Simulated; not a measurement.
Level of theory: PBE (plane waves to 420 eV, PAW).

Host crystal: rock-salt PbS, with a band gap (PBE, scalar-relativistic without spin-orbit coupling).

Electrostatic potential energy of an electron, averaged over planes parallel to the surface, in eV from the Fermi level, for H on the 1x1 (100) surface of rock-salt PbS (cut with top plane Pb + S), one in a 2x2 cell, started at the site 'bridge Pb-S (span 3.0 Å)':

(z (Å), V (eV)): (5.38, 3.14); (5.67, 3.14); (5.95, 3.14); (6.23, 3.14); (6.52, 3.14); (6.80, 3.13); (7.08, 3.12); (7.37, 3.09); (7.65, 3.03); (7.93, 2.90); (8.22, 2.62); (8.50, 1.98); (8.78, 0.57); (9.07, -3.25); (9.35, -8.42); (9.63, -11.08); (9.92, -11.52); (10.20, -10.29); (10.48, -6.33); (10.77, -1.54); (11.05, 0.69); (11.33, 1.00); (11.62, -0.09); (11.90, -3.51); (12.18, -8.27); (12.47, -11.16); (12.75, -11.71); (13.03, -10.58); (13.32, -6.75); (13.60, -1.70); (13.88, 0.75); (14.17, 1.31); (14.45, 0.75); (14.73, -1.61); (15.02, -6.03); (15.30, -9.90); (15.58, -11.45); (15.87, -11.22); (16.15, -8.84); (16.43, -3.76); (16.72, 0.24); (17.00, 1.59); (17.28, 2.10); (17.57, 2.56); (17.85, 2.78); (18.13, 2.87); (18.42, 2.91); (18.70, 2.93); (18.98, 2.94); (19.27, 2.95); (19.55, 2.95); (19.83, 2.95); (20.12, 2.95); (20.40, 2.95); (20.68, 2.95); (20.97, 2.95); (21.25, 2.95); (21.53, 2.95)

Model: 25-atom slab, 5.8 Å thick at the start under the adsorbate (thin: gaps and levels are the slab's own), 3x3x1 mesh, Fermi-Dirac 0.01 eV, dipole correction, 8 atoms held, the rest relaxed; held to the start's symmetry, so lower structures may exist; spin-polarised, no spin-orbit, no U, no dispersion correction. The slab is metallic on its mesh, with a partly filled band. The starting moment vanished. At the end H is bonded to S. In PBE it is, or lies within 0.03 eV of, the lowest of the starts that converged.

The vacuum level lies 2.95 eV above the Fermi level over the top face and 3.14 eV above it under the bottom face.
